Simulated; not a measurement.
**A computed series for Rh2Ge: pressure series**

Consider Rh2Ge (space group Pnma, No. 62; a = 5.5152 Å, b = 4.0524 Å, c = 7.6529 Å).

Cell and atoms are relaxed at each pressure.

Computed with Kohn–Sham DFT with the PBE functional, run with PAW and 420 eV plane waves, no spin-orbit coupling, earlier PAW set.

Notes on the quantities. enthalpy: H = E + PV relative to the base's energy.

| case | enthalpy | density | shortest interatomic distance |
|---|---|---|---|
| base | – | 10.81 g/cm³ | 2.496 Å |
| pressure −2 GPa | -0.18 eV/atom | 10.70 g/cm³ | 2.500 Å |
| pressure −1 GPa | -0.09 eV/atom | 10.76 g/cm³ | 2.498 Å |
| pressure 3 GPa | +0.26 eV/atom | (withheld) | (withheld) |
| pressure 7 GPa | +0.61 eV/atom | 11.17 g/cm³ | 2.480 Å |
| pressure 15 GPa | +1.29 eV/atom | 11.52 g/cm³ | 2.464 Å |
| pressure 30 GPa | +2.51 eV/atom | 12.09 g/cm³ | 2.438 Å |
| pressure 50 GPa | +4.06 eV/atom | 12.73 g/cm³ | 2.408 Å |
| pressure 75 GPa | +5.90 eV/atom | 13.40 g/cm³ | 2.373 Å |
| pressure 100 GPa | +7.66 eV/atom | 13.98 g/cm³ | 2.343 Å |

Task: Some entries are withheld; estimate them.

Result: 
- pressure 3 GPa, density: 10.97 g/cm³
- pressure 3 GPa, shortest interatomic distance: 2.489 Å

Load acts through the strain it causes; cell and atoms are relaxed under it. Stability against distortions was not tested. No other phases were tried under pressure. All final runs are without spin polarisation.
